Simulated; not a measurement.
The starting structures come from a database of crystals and need not be the phases stable at ambient conditions.

 Where the default PAW files enter, the runs use the earlier of the program's two default sets.

Here is the system:

```
CELL_PARAMETERS angstrom
      6.52097     0.00000     0.00000
     -3.26048     5.64732     0.00000
      3.26048     1.88244     5.32435
ATOMIC_POSITIONS crystal
  Cd 0.50000 0.75000 0.75000
  Cd 0.00000 0.00000 0.00000
  In 0.25000 0.37500 0.37500
  In 0.75000 0.37500 0.37500
  In 0.25000 0.87500 0.37500
  In 0.75000 0.37500 0.87500
  O  0.27650 0.13825 0.58525
  O  0.77650 0.61175 0.61175
  O  0.27650 0.13825 0.13825
  O  0.77650 0.16475 0.61175
  O  0.72350 0.13825 0.13825
  O  0.22350 0.61175 0.16475
  O  0.72350 0.58525 0.13825
  O  0.22350 0.61175 0.61175
```

Space group of this cell: Fd-3m, spinel. The cell is taken as given; by r2SCAN its mean pressure is -0.9 GPa.

Computed with r2SCAN (plane waves, PAW).

The current runs along the normal of the first two printed vectors; no spin-orbit coupling. Scaled by the factor s: all lengths (ions clamped). The meshes follow the cell: 8×8×8 and 6×6 across at s = 0.98, 8×8×8 and 6×6 across at s = 1.00, 6×6×6 and 6×6 across at s = 1.02.

| s | mean pressure (GPa) | slowest mid-gap decay constant κ (1/Å) |
|---|---|---|
| 0.98 | 9.6 | 0.177 |
| 1.00 | -0.9 | 0.156 |
| 1.02 | -8.7 | ? |

**Question.** Take the slope of the slowest mid-gap decay constant κ against ln s from the two given rows, extrapolate to s = 1.02, and say what the run there gives.

**Answer.** Slope = (0.177 − 0.156) / ln 0.98 = -1.04 1/Å. The line gives 0.156 + (-1.04) × ln 1.02 = 0.135 1/Å. The run gives 0.135 1/Å, as the line does.
